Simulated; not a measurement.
**TaS2 under a change: Li interstitial (started 2.35 Å from the nearest host atom), symmetric start**

Start from a 27-atom supercell of TaS2 in the CdI2 type structure (space group P-3m1, No. 164; a = 3.329 Å, c = 5.786 Å; layered, stacked along the Cartesian z axis) at its relaxed geometry.

One thing is altered: one Li atom is added in an open site, starting 2.35 Å from the nearest host atom, atoms relaxed at fixed cell.

All numbers come from DFT with PBE-D3(BJ), PAW potentials and a 420 eV plane-wave cutoff, scalar-relativistic without spin-orbit coupling, earlier PAW set. Settings: 5×4×4 k-points, 0.05 eV Fermi–Dirac smearing.

| quantity | base | changed | shift |
|---|---|---|---|
| pressure | 0.0 GPa | 1.3 GPa | +1.3 GPa |
| largest displacement of a host atom from its site in the perfect cell | – | 0.24 Å | – |
| final site of the added atom | – | 6 S at 2.41–2.45 Å (octahedral) | – |

Cost of the whole job for the changed cell (relaxation, final SCF and bands): about 30 core-minutes (a rough figure).

The base is the undistorted 1T structure, held by symmetry, whereas real 1T-TaS2 has a charge-density wave in which Ta atoms shift within the layer. The added Li lowers the symmetry, so the 0.24 Å, a shift of a Ta atom mostly within its layer, may include such a distortion and is not purely the host's response to Li. The cell is small, so the values are those of an ordered compound at a high defect concentration; dilute-limit values will differ. The defect started on the symmetric site and kept its symmetry, so it may sit on a saddle. The final runs are not spin-polarised. An odd electron count without spin: TaS2. The defect cell is not spin-polarised.
